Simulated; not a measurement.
The reference is Mg2Ge in the anti-fluorite structure (space group Fm-3m, No. 225; a = 6.3644 Å). Axes: x, y, z lie along the cube axes.

Structures relaxed with DFT with PBEsol, PAW potentials and a 420 eV plane-wave cutoff, no spin-orbit coupling.

Base:

Simulated powder pattern, Cu Kα1, λ = 1.54056 Å (kinematic, ideal powder, no thermal factors, no anomalous dispersion; the 14 strongest lines at most, above 2 %, up to 2θ = 90°):

```tsv
2θ (°)	I/Imax (%)	hkl
24.20	90	(111)
28.02	4.5	(200)
40.04	100	(220)
47.33	44	(311)
57.91	16	(400)
63.68	18	(331)
72.73	32	(422)
77.94	13	(511)
86.42	9.9	(440)
```

After one change:

Simulated powder pattern, Cu Kα1, λ = 1.54056 Å (kinematic, ideal powder, no thermal factors, no anomalous dispersion; the 14 strongest lines at most, above 2 %, up to 2θ = 90°):

| 2θ (°) | I/Imax (%) |
|---|---|
| 24.02 | 68 |
| 24.39 | 67 |
| 39.57 | 26 |
| 40.04 | 100 |
| 40.52 | 24 |
| 47.03 | 22 |
| 47.23 | 11 |
| 47.44 | 11 |
| 47.65 | 21 |
| 57.92 | 25 |
| 63.94 | 8.9 |
| 72.10 | 16 |
| 73.38 | 16 |
| 86.43 | 9.9 |

**Question.** Which change produced these results?
(A) tensor shear ε_xy = +0.86 %
(B) tensor shear ε_xy = +1.71 %
(C) tensor shear ε_xy = +1.14 %
(D) tensor shear ε_xy = +1.43 %

**Answer.** C, tensor shear ε_xy = +1.14 %. Its volume per atom is 21.48 Å³ against 21.48 Å³, and its space group is Immm (No. 71).

The cells carry an imposed strain or load. No phonon test of stability was made. The final runs are not spin-polarised.
